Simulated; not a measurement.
Take Mg3Sb2 (space group P-3m1, No. 164; a = 4.567 Å, c = 7.247 Å) as the base.

Structures relaxed with the program, r2SCAN, PAW, cutoff 500 eV, no SOC.

Base:

Simulated powder pattern, Cu Kα1, λ = 1.54056 Å (kinematic, ideal powder, no thermal factors, no anomalous dispersion; the 8 strongest lines at most, above 2 %, up to 2θ = 90°):

| 2θ (°) | I/Imax (%) | hkl |
|---|---|---|
| 22.46 | 33 | (100) |
| 24.55 | 27 | (002) |
| 25.64 | 100 | (011) |
| 33.51 | 50 | (012) |
| 39.43 | 52 | (110) |
| 43.88 | 38 | (103) |
| 47.00 | 28 | (112) |
| 47.63 | 18 | (201) |

After one change:

Simulated powder pattern, Cu Kα1, λ = 1.54056 Å (kinematic, ideal powder, no thermal factors, no anomalous dispersion; the 8 strongest lines at most, above 2 %, up to 2θ = 90°):

```
2θ (°)  I/Imax (%)
------  ----------
21.67           47
25.02          100
25.43           41
26.56           50
32.93           73
35.98           35
38.44           71
39.76           38
```

### Question
Which change produced these results?
A) x(Sn) = 0.25, 10 atoms, P3m1
B) x(Sn) = 0.5, 10 atoms, C2/m
C) x(Sn) = 0.5, 10 atoms, P2_1/m
D) x(Sn) = 0.5, 5 atoms, P3m1

### Answer
C, x(Sn) = 0.5, 10 atoms, P2_1/m. Its volume per atom is 26.26 Å³ against 26.18 Å³, and its space group is P2_1/m (No. 11).

Each cell is one ordered arrangement of few atoms, which overstates ordering effects compared with a random alloy. No phonon test of stability was made. The final runs are not spin-polarised. An odd electron count without spin: Mg6SnSb3 and Mg3SnSb.
